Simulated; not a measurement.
Input and output of a self-consistent single point for K₂CuCl₂F₂ (I4/mmm, 7 atoms in the cell) (unnamed code).

Method: PBEsol, PAW files made with PBE (plane waves; the unnamed code).

```yaml
crystal:
  lattice:
    - [-2.51988, 2.51988, 6.36761]
    - [2.51988, -2.51988, 6.36761]
    - [2.51988, 2.51988, -6.36761]
  atoms:
    - { symbol: K, position: [0.65114, 0.65114, 0.00000] }
    - { symbol: K, position: [0.34886, 0.34886, 0.00000] }
    - { symbol: Cu, position: [0.00000, 0.00000, 0.00000], spin: 1.0 }
    - { symbol: Cl, position: [0.50000, 0.00000, 0.50000] }
    - { symbol: Cl, position: [0.00000, 0.50000, 0.50000] }
    - { symbol: F, position: [0.84927, 0.84927, 0.00000] }
    - { symbol: F, position: [0.15073, 0.15073, 0.00000] }
```
(The spins are starting values, not results.)

Reference input (self-consistent single point, DFT, PBEsol, plane waves, PAW files made with PBE): kpoints.mp_grid.grid = 6 6 6; kpoints.mp_grid.shift = 0.5 0.5 0.5; hamiltonian.xc = pbesol; hamiltonian.pseudopotentials = {kind: paw} (the program's default PAW files); magnetization.spin_polarized = true; scf.occupations.method = methfessel_paxton; scf.occupations.width = 0.272 eV. This run's input differs from it in these lines:

```diff
@@ -15,3 +15,3 @@
   mp_grid:
-    grid: [6, 6, 6]
+    grid: [5, 5, 5]
     shift: [0.5, 0.5, 0.5]
@@ -27,3 +27,3 @@
     method: methfessel_paxton
-    width: 0.272
+    width: 0.03
 output:
```

Log, with long lists cut:

```
SCF iter   1: F=—  HF=-13360.764450 eV  |F-HF|=—  |Δ(HF+E_count)|=         —  Δρ=1.27e-1 (↑9.01e-2 ↓1.27e-1)  dr2=6.33e1  dr2_m=2.25e0  M=0.191 μB ∫|m|=0.215 μB  β_m=0.30  ethr=3.10e-3  ⟨swp⟩=10.3  Hψ=7122  notcnv=0
all-band conjugate gradients solve this SCF's bands
preconditioner: auto → Kerker (q_TF=auto, 2.344 Å⁻¹)
spin=Collinear: Kerker preconditioning applied to the charge; magnetization (m = ρ↑ − ρ↓) channel mixes plain (no charge-response kernel on spin).
   [... lines left out ...]
SCF iter  18: F=—  HF=-13349.871843 eV  |F-HF|=—  |Δ(HF+E_count)|=   7.32e-7  S|Δr|=    0.00e0  Δρ=4.44e-6 (↑2.18e-6 ↓4.44e-6)  dr2=4.53e-8  dr2_m=3.75e-9  M=1.001 μB ∫|m|=1.045 μB  β_m=0.91  ethr=1.54e-10  ⟨swp⟩=14.0  Hψ=8081  notcnv=0
SCF iter  19: F=-13349.871843 eV  HF=-13349.871843 eV  |F-HF|=1.56e-8  |Δ(HF+E_count)|=   5.31e-8  S|Δr|=    0.00e0  Δρ=1.32e-6 (↑8.22e-7 ↓1.32e-6)  dr2=8.01e-9  dr2_m=3.27e-10  M=1.001 μB ∫|m|=1.045 μB  ethr=6.97e-11  ⟨swp⟩=4.2  Hψ=4365  notcnv=0
SCF 1 converged in 19 iterations: F = -13349.871843 eV  dr2 = 8.01e-9
Stability not checked (fill_not_monotonic)
Magnetization: 1.0014 μB (33.0007 up, 31.9993 down)
Absolute magnetization: 1.0423 μB (∫|ρ↑−ρ↓|, with the PAW one-centre terms)
Spin contamination: 0.0014 ħ² per cell (⟨S²⟩ above its minimum at these occupations)
Per-site moments (μB) at R_I (Å): [(0.0011847709407183035, 1.0408320202499999), (0.0011847709407182487, 1.04083202025), (0.6226410471216021, 0.7918266303749996), (0.09362375048806972, 1.0394525625), (0.0936237504880692, 1.0394525625), [...]
Free energy (F): -13349.871843 eV
Internal energy: -13349.871729 eV  (E = F + TS)
   [... lines left out ...]
Fermi energy:    2.958994 eV
   [... lines left out ...]
  atom   7  F      0.00000000    -0.00000000    -0.29618632
--- Stress (GPa, compression-positive) ---
       -1.613494      -0.000000       0.000000
       -0.000000      -1.613494      -0.000000
        0.000000      -0.000000      -2.561944
  P = ⅓ Tr σ = -1.9296 GPa (-19.296 kbar)
  The stress holds the Pulay correction. Without it, at fixed plane waves, as pw.x and ABINIT print it: P = -2.0369 GPa
```

The run converged in 19 iterations. Against the reference run the free energy is nearly the same (within 1 meV/atom), the pressure moves little (-1.94 to -1.93 GPa), the largest force goes from 0.260 to 0.296 eV/Å and the size of the net moment stays at 0.14 μB/atom.

The starting cell comes from a database of computed structures (which also holds hypothetical and non-ambient phases and stackings), without a prior relaxation at this level. With one magnetic atom in the cell only a parallel order is possible. The unnamed code's pressure includes its estimate of the finite-basis (Pulay) stress.

Keys are those of the unnamed code.
